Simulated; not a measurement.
Consider the following.

```xyz
2
Lattice="-0.0488 2.3429 2.3429 2.3429 -0.0488 2.3429 2.3429 2.3429 -0.0488" Properties=species:S:1:pos:R:3 pbc="T T T"
B     -0.0053    -0.0053    -0.0053
As     1.1645     1.1645     1.1645
```

Method: PBE with spin-orbit coupling, rigid bands (plane waves, PAW). Condition of this run: uniaxial stress along [111] of 9.6 GPa (compression positive) (the target of the relaxation). How the cell was made: cell and atoms relaxed with PBEsol, then loaded as said.

Predict the electron conductivity mass at 300 K from the diagonal element of the conductivity along a cubic axis (n e² τ/σ_xx).

0.33 mₑ. The tensor is not isotropic under this load: electrons conduct less well along [111] than across it.

Predict the hole conductivity mass at 300 K in the same way (n e² τ/σ_xx).

0.29 mₑ. Here too the direction matters: holes conduct better along [111] than across it.

And the band gap?

0.91 eV at this level; semilocal functionals usually fall short of the measured gap.

Rigid bands, one relaxation time for all states, no polarons. Geometry: cell and atoms relaxed with PBEsol.
